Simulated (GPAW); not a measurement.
# Several settings converged on MgB2 (P6/mmm, 3 atoms in the cell)

```yaml
crystal:
  lattice:
    - [1.55272, -2.68940, 0.00000]
    - [1.55272, 2.68940, 0.00000]
    - [0.00000, 0.00000, 3.53760]
  atoms:
    - { symbol: Mg, position: [0.00000, 0.00000, 0.00000] }
    - { symbol: B, position: [0.33333, 0.66667, 0.50000] }
    - { symbol: B, position: [0.66667, 0.33333, 0.50000] }
```

Base method: PBEsol, GPAW PAW datasets PBEsol (made by gpaw-setup) (plane waves; GPAW).

Base settings: mode = pw; ecut = 950 eV; xc = PBEsol; kpts = 6 6 4; mesh shift (steps) = 0 0 0; occupations.name = fermi-dirac; occupations.width = 0.1 eV; nbands = -11; convergence.density = 1e-05 e/electron; convergence.energy = 1e-05 eV/electron.

The count of work is k-points × plane waves × bands × iterations; it is no time. Core times come from one kind of shared machine, to one figure; runs under 30 s give none.

**The force threshold of a relaxation**

On MgB₂ (P6mm, 3 atoms in the cell): one atom moved by 0.15 angstrom.

In this ladder: optimizer = LBFGS.

The mesh stays at the base's, so the ladder's end is converged at best in this setting alone.

Only quantities that move along the ladder and can be compared are tabulated.

| fmax | largest force left (eV/Å) | relaxation steps | core time / last (rough) |
|---|---|---|---|
| 0.2 eV/Å | 0.0236 | 2 | 1.0 |
| 0.1 eV/Å | 0.0236 | 2 | 0.9 |
| 0.05 eV/Å | 0.0236 | 2 | 0.6 |
| 0.03 eV/Å | 0.0236 | 2 | 0.6 |
| 0.02 eV/Å | 0.0002 | 3 | 0.6 |
| 0.01 eV/Å | 0.0002 | 3 | 0.8 |
| 0.005 eV/Å | 0.0002 | 3 | 0.9 |
| 0.002 eV/Å | 0.0002 | 3 | 0.8 |
| 0.001 eV/Å | 0.0002 | 3 | 1 |

Runs with the same number of relaxation steps do the same work, so the spread of their times is the shared machine's noise, and the times show no saving from a looser threshold.

Coarsest fmax that holds the largest force left within 0.005 eV/Å of the last step, with all finer ones: 0.02 eV/Å; the step before is off by 0.023 eV/Å.

**The size of a vacancy's supercell**

On MgB₂ (P6/mmm, 6 atoms in the cell), and larger cells.

Steps: 2 x 1 x 1 supercell, one Mg atom taken out, nothing relaxed; 2 x 2 x 1 supercell, one Mg atom taken out, nothing relaxed; 2 x 2 x 2 supercell, one Mg atom taken out, nothing relaxed; with the mesh thinned in proportion. The last step doubles the cell only along c, so convergence in the plane beyond two cells is not tested.

Only quantities that move along the ladder and can be compared are tabulated.

| atoms | energy of the cell with the vacancy less the whole one (holds the removed atom on the program's zero: only its change counts) (eV) | count of work / last | core time / last (rough) |
|---|---|---|---|
| 6 | 4.963 | 0.27 | 0.3 |
| 12 | 4.694 | 0.30 | 0.2 |
| 24 | 4.693 | 1.0 | 1 |

Smallest size that holds the energy of the cell with the vacancy less the whole one (holds the removed atom on the program's zero: only its change counts) within 0.02 eV of the last step, with all finer ones: 12, at 0.30 of the last step's count of work and about 0.2 of the last step's time; the step before is off by 0.27 eV.

On the base run: the starting cell has typed, rounded lattice constants, without a prior relaxation at this level. Its lattice was rescaled by up to half a per cent. Without a gap this mesh is coarse (it stands for a supercell whose shortest vector is 14 Å).
